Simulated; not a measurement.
The reference is YN in the rock salt structure (space group Fm-3m, No. 225).

```xyz
2
Lattice="0.0000 2.4281 2.4281 2.4281 0.0000 2.4281 2.4281 2.4281 0.0000" Properties=species:S:1:pos:R:3 pbc="T T T"
Y      0.0000     0.0000     0.0000
N      2.4281     2.4281     2.4281
```

Cartesian axes are those of the cell as printed.

Computed with PBEsol (plane waves to 420 eV, PAW, no SOC).

Base values:

The pressure is 0.00 GPa and the valley order comes out as X along ⟨100⟩ 0.08 eV.

Modification: uniaxial strain ε_zz = +2.50 %, all other strain components held at zero, atoms relaxed at fixed cell.

Question: Predict the new pressure.

Answer: The pressure (mean of the normal stresses, compression positive) goes from zero to -3.80 GPa.

Question: Predict the new valley order.

Answer: The valley order (the lowest conduction-band minima on the path, energy above the VBM, named in the base's zone) becomes X along [100] 0.07 eV; X along [001] 0.13 eV (base: X along ⟨100⟩ 0.08 eV).

The levels and masses belong to the bands next to the band gap. Whether these cells are dynamically stable was not tested.

The program is a quantum-chemistry and plane-wave code.
